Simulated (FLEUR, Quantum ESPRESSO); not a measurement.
A Quantum ESPRESSO input for a self-consistent single point of SrBrF (P1, 6 atoms in the cell) (DFT, LDA (PZ), plane waves, GBRV 1.5 ultrasoft (LDA) pseudopotentials):

```fortran
&CONTROL
    calculation = 'scf'
    prefix = 'pwscf'
    outdir = './tmp/'
    pseudo_dir = './'
    tprnfor = .true.
    tstress = .true.
/
&SYSTEM
    ibrav = 0
    celldm(1) = 7.822428696
    nat = 6
    ntyp = 3
    ecutwfc = 40
    ecutrho = 200
    occupations = 'fixed'
    nbnd = 32
/
&ELECTRONS
    conv_thr = 1.0d-10
/
ATOMIC_SPECIES
Sr    87.6200  sr_lda_v1.uspp.F.UPF
Br    79.9040  br_lda_v1.4.uspp.F.UPF
F     18.9984  f_lda_v1.4.uspp.F.UPF
ATOMIC_POSITIONS {crystal}
Sr   -0.014538000    0.498389000    0.810233000
Sr    0.474006000   -0.006416000    0.189369000
Br    0.506593000   -0.014075000    0.646349000
Br    0.014181000    0.510988000    0.353868000
F     0.513967000    0.504759000   -0.004629000
F     0.005791000    0.006356000    0.004811000
K_POINTS {automatic}
4 4 2  0 0 0
CELL_PARAMETERS {alat}
   1.000000000     0.000000000     0.000000000
   0.000000000     1.000000000     0.000000000
   0.000000000     0.000000000     1.747564593
```

**Question.** Translate this input to FLEUR.

**Answer.** One input that does it (others would too):

Input of the input generator:

```
SrBrF crystal
&input film=f /
7.8224286963 0.0000000000 0.0000000000
0.0000000000 7.8224286963 0.0000000000
0.0000000000 0.0000000000 13.6701994170
1.0
1.0 1.0 1.0

6
38 -0.0145380000 0.4983890000 0.8102330000
38 0.4740060000 -0.0064160000 0.1893690000
35 0.5065930000 -0.0140750000 0.6463490000
35 0.0141810000 0.5109880000 0.3538680000
9 0.5139670000 0.5047590000 -0.0046290000
9 0.0057910000 0.0063560000 0.0048110000

&comp jspins=1 /
&exco xctyp='pz' /
&kpt div1=4 div2=4 div3=2 gamma=t /
&end /
```

```xml
<?xml version="1.0" encoding="UTF-8" standalone="no"?>
<fleurInput fleurInputVersion="0.39">
   <comment>
      SrBrF crystal                                                                                       
   </comment>
   <calculationSetup>
      <cutoffs Kmax="4.0" Gmax="14.0" GmaxXC="14.0" numbands="0"/>
      <scfLoop itmax="80" minDistance="0.00001" maxIterBroyd="99" imix="Anderson" alpha="0.05" precondParam="0.0" spinf="2.0"/>
      <coreElectrons ctail="T" frcor="F" kcrel="0" coretail_lmax="0"/>
      <xcFunctional name="pz" relativisticCorrections="F"/>
      <magnetism jspins="1"/>
      <soc l_soc="F" theta="0.0" phi="0.0" spav="F"/>
      <expertModes spex="0" secvar="F"/>
      <geometryOptimization l_f="T" forcealpha="1.0" forcemix="BFGS" epsdisp="0.00001" epsforce="0.00001"/>
      <ldaU l_linMix="F" mixParam="0.05" spinf="1.0"/>
   </calculationSetup>
   <cell>
      <bzIntegration valenceElectrons="48.0" mode="hist" fermiSmearingEnergy="0.0001">
         <kPointListSelection listName="default-1"/>
         <!-- k-points included here -->
         <xi:include xmlns:xi="http://www.w3.org/2001/XInclude" href="kpts.xml"> </xi:include>
      </bzIntegration>
      <!-- symmetry operations included here -->
      <xi:include xmlns:xi="http://www.w3.org/2001/XInclude" href="sym.xml"> </xi:include>
      <bulkLattice scale="1.0">
         <bravaisMatrix>
            <row-1>    7.8224286963000003     0.0000000000000000     0.0000000000000000</row-1>
            <row-2>    0.0000000000000000     7.8224286963000003     0.0000000000000000</row-2>
            <row-3>    0.0000000000000000     0.0000000000000000    13.6701994169999992</row-3>
         </bravaisMatrix>
      </bulkLattice>
   </cell>
   <atomSpecies>
      <species name="Strontium (Sr)" element="Sr" atomicNumber="38">
         <mtSphere radius="2.68" gridPoints="925" logIncrement="0.014"/>
         <atomicCutoffs lmax="10" lnonsphr="8"/>
         <electronConfig flipSpins="F">
            <coreConfig>(1s1/2) (2s1/2) (2p1/2) (2p3/2) (3s1/2) (3p1/2) (3p3/2) (3d3/2) (3d5/2)</coreConfig>
            <valenceConfig>(4s1/2) (4p1/2) (4p3/2) (5s1/2)</valenceConfig>
         </electronConfig>
         <energyParameters s="5" p="5" d="4" f="4"/>
         <lo type="SCLO" l="0" n="4" eDeriv="0"/>
         <lo type="SCLO" l="1" n="4" eDeriv="0"/>
      </species>
      <species name="Bromine (Br)" element="Br" atomicNumber="35">
         <mtSphere radius="2.68" gridPoints="925" logIncrement="0.014"/>
         <atomicCutoffs lmax="10" lnonsphr="8"/>
         <electronConfig flipSpins="F">
            <coreConfig>(1s1/2) (2s1/2) (2p1/2) (2p3/2) (3s1/2) (3p1/2) (3p3/2) (3d3/2) (3d5/2)</coreConfig>
            <valenceConfig>(4s1/2) (4p1/2) (4p3/2)</valenceConfig>
            <stateOccupation state="(4p1/2)" spinUp="0.8333333333333" spinDown="0.8333333333333"/>
            <stateOccupation state="(4p3/2)" spinUp="1.6666666666667" spinDown="1.6666666666667"/>
         </electronConfig>
         <energyParameters s="4" p="4" d="4" f="4"/>
      </species>
      <species name="Fluorine (F)" element="F" atomicNumber="9">
         <mtSphere radius="1.53" gridPoints="529" logIncrement="0.02"/>
         <atomicCutoffs lmax="6" lnonsphr="4"/>
         <electronConfig flipSpins="F">
            <coreConfig>(1s1/2)</coreConfig>
            <valenceConfig>(2s1/2) (2p1/2) (2p3/2)</valenceConfig>
            <stateOccupation state="(2p1/2)" spinUp="0.8333333333333" spinDown="0.8333333333333"/>
            <stateOccupation state="(2p3/2)" spinUp="1.6666666666667" spinDown="1.6666666666667"/>
         </electronConfig>
         <energyParameters s="2" p="2" d="3" f="4"/>
      </species>
   </atomSpecies>
   <atomGroups>
      <atomGroup species="Strontium (Sr)">
         <relPos label="                   1">-.0145380000 .4983890000 -.1897670000</relPos>
         <force calculate="T" relaxXYZ="TTT"/>
      </atomGroup>
      <atomGroup species="Strontium (Sr)">
         <relPos label="                   2">.4740060000 -.0064160000 .1893690000</relPos>
         <force calculate="T" relaxXYZ="TTT"/>
      </atomGroup>
      <atomGroup species="Bromine (Br)">
         <relPos label="                   3">-.4934070000 -.0140750000 -.3536510000</relPos>
         <force calculate="T" relaxXYZ="TTT"/>
      </atomGroup>
      <atomGroup species="Bromine (Br)">
         <relPos label="                   4">.0141810000 -.4890120000 .3538680000</relPos>
         <force calculate="T" relaxXYZ="TTT"/>
      </atomGroup>
      <atomGroup species="Fluorine (F)">
         <relPos label="                   5">-.4860330000 -.4952410000 -.0046290000</relPos>
         <force calculate="T" relaxXYZ="TTT"/>
      </atomGroup>
      <atomGroup species="Fluorine (F)">
         <relPos label="                   6">.0057910000 .0063560000 .0048110000</relPos>
         <force calculate="T" relaxXYZ="TTT"/>
      </atomGroup>
   </atomGroups>
   <output dos="F" band="F" slice="F">
      <checks vchk="F" cdinf="F"/>
      <bandDOS minEnergy="-.5*Htr" maxEnergy="0.5*Htr" sigma="0.015" storeEVData="T"/>
      <vacuumDOS vacdos="F" integ="F" star="F" nstars="0" locx1="0.0" locy1="0.0" locx2="0.0" locy2="0.0" nstm="0" tworkf="0.0"/>
      <unfoldingBand unfoldBand="F" supercellX="1" supercellY="1" supercellZ="1"/>
      <plotting iplot="0" polar="F">
         <plot TwoD="T" vec1="  1.0  0.0  0.0" vec2="  0.0  1.0  0.0" vec3="  0.0  0.0  1.0" zero="  0.0  0.0  0.0" file="plot"/>
      </plotting>
      <chargeDensitySlicing numkpt="0" minEigenval="0.0" maxEigenval="0.0" nnne="0" pallst="F"/>
      <specialOutput eonly="F"/>
      <magneticCircularDichroism mcd="F" energyLo="-10.0" energyUp="0.0"/>
   </output>
  <!-- We include the file relax.xml here to enable relaxations (see documentation) -->
  <xi:include xmlns:xi="http://www.w3.org/2001/XInclude" href="relax.xml"> <xi:fallback/> </xi:include>
</fleurInput>
```

Basis, cutoffs, solver keys and any potentials are the target program's own. This input uses DFT, LDA (Perdew-Zunger), all-electron FLAPW (FLEUR), scalar-relativistic valence. LDA parametrisations can differ slightly between programs.

The starting cell comes from a database of computed structures (which also holds hypothetical and non-ambient phases and stackings), without a prior relaxation at this level. Its atoms were displaced at random from the sites of space group no. 129. For this run, on top of that: lattice scaled by 0.98.
